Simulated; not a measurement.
Spinel ZnAl2O4 was calculated with PBEsol (plane waves, PAW).

Excerpt of the program's output:

```
WARN output.stress: scf.convergence.dr2_threshold = 1.6e-8 eV (the default of a walk held to its f_tol) is looser than the 1.4e-9 eV advised for a printed …
Relaxation: its limit of steps is 80 (relax.max_steps)
Crystal: 14 atoms, lattice volume = 127.120 Å³
Basis set: ecut = 520 eV, 3479 PW (Γ), exchange–correlation on 90×90×90 points (8 copies of the dense FFT grid, shifted against one another)
Bands: 56, of which v1, the nominal top of the filled ones, is band 42 counted from 1 (41 counted from 0)
Symmetry: 48 space group operations
Space group: Fd-3m (ITA 227), of the structure as read, at distance tolerance 5.0e-5 Å
k-points: 29 of 512
Functional: x = pbesol(κ = 0.804, μ = 0.12345679012345678), c = pbesol(β = 0.046)
SCF iter   1: F=—  HF=-13163.981132 eV  |F-HF|=—  |Δ(HF+E_count)|=         —  Δρ=1.60e-2  dr2=2.52e-1
SCF iter   2: F=—  HF=-13163.904829 eV  |F-HF|=—  |Δ(HF+E_count)|=   7.63e-2  Δρ=2.30e-3  dr2=4.31e-3
  ...
SCF 1 converged in 6 iterations: F = -13163.904605 eV  dr2 = 2.53e-7
Crystal: 14 atoms, lattice volume = 127.120 Å³
Initial density: handed on by an earlier stage of this run
  ...
SCF iter   3: F=-13163.908286 eV  HF=-13163.908286 eV  |F-HF|=1.87e-8  |Δ(HF+E_count)|=   4.25e-9  Δρ=3.40e-6  dr2=9.03e-9
SCF 4 converged in 3 iterations: F = -13163.908286 eV  dr2 = 9.03e-9
relax step   4: F+E_penalty+E_count = -13163.90828563 eV  Δ(F+E_penalty+E_count) = -5.348e-10 eV  max|allowed force component| = 4.436e-5 eV/Å  Δτ_max = 0.0000 Å  (3 SCF iters, accepted)
SCF converged after 3 iterations
Free energy (F): -13163.908286 eV
Internal energy: -13163.908286 eV  (E = F + TS)
E sigma→0 (E₀):  -13163.908286 eV
Fermi energy:    10.141845 eV
--- Forces (eV/Å), atoms counted from 1 ---
  atom   1  Al     0.00000000     0.00000000    -0.00000000
  atom   2  Al     0.00000000    -0.00000000    -0.00000000
  atom   3  Al     0.00000000     0.00000000     0.00000000
  atom   4  Al     0.00000000     0.00000000     0.00000000
  atom   5  Zn    -0.00000000    -0.00000000    -0.00000000
  atom   6  Zn     0.00000000     0.00000000    -0.00000000
  atom   7  O     -0.00004436     0.00004436    -0.00004436
  atom   8  O     -0.00004436     0.00004436     0.00004436
  atom   9  O     -0.00004436    -0.00004436     0.00004436
  atom  10  O      0.00004436    -0.00004436     0.00004436
  atom  11  O      0.00004436     0.00004436     0.00004436
  atom  12  O     -0.00004436    -0.00004436    -0.00004436
  atom  13  O      0.00004436    -0.00004436    -0.00004436
  atom  14  O      0.00004436     0.00004436    -0.00004436
--- Stress (GPa, compression-positive) ---
        8.987889       0.000000      -0.000000
        0.000000       8.987889      -0.000000
       -0.000000      -0.000000       8.987889
  P = ⅓ Tr σ = 8.9879 GPa (89.879 kbar)
```

Task: Write an input file that could have produced this run (the log leaves some choices open).

Result: One answer among several that fit: 
Input:
```yaml
crystal:
  lattice:
    - [0.0, 3.9908134391, 3.9908134391]
    - [3.9908134391, 0.0, 3.9908134391]
    - [3.9908134391, 3.9908134391, 0.0]
  atoms:
    - { symbol: Al, position: [0.625, 0.125, 0.625] }
    - { symbol: Al, position: [0.125, 0.625, 0.625] }
    - { symbol: Al, position: [0.625, 0.625, 0.125] }
    - { symbol: Al, position: [0.625, 0.625, 0.625] }
    - { symbol: Zn, position: [0.0, 0.0, 0.0] }
    - { symbol: Zn, position: [0.25, 0.25, 0.25] }
    - { symbol: O, position: [0.388901876, 0.8332943719, 0.388901876] }
    - { symbol: O, position: [0.4167056281, 0.861098124, 0.861098124] }
    - { symbol: O, position: [0.388901876, 0.388901876, 0.8332943719] }
    - { symbol: O, position: [0.861098124, 0.4167056281, 0.861098124] }
    - { symbol: O, position: [0.388901876, 0.388901876, 0.388901876] }
    - { symbol: O, position: [0.861098124, 0.861098124, 0.861098124] }
    - { symbol: O, position: [0.8332943719, 0.388901876, 0.388901876] }
    - { symbol: O, position: [0.861098124, 0.861098124, 0.4167056281] }
basis:
  ecutwfc: 520
  ecutrho_ratio: 4
  xc_grid: 2
kpoints:
  mp_grid: { grid: [8, 8, 8] }
hamiltonian:
  xc: pbesol
  dispersion: none
  pseudopotentials: { kind: paw }
scf:
  occupations: { method: fermi_dirac, width: 0.01 }
output:
  forces: true
  stress: true
  eigenvalues: true
relax:
  f_tol: 0.004
  escape_saddle: false
  max_steps: 80
```

The cell is one volume of an energy–volume scan, off the minimum.

The PAW data were made under PBE.

The program is a code for electronic structure.
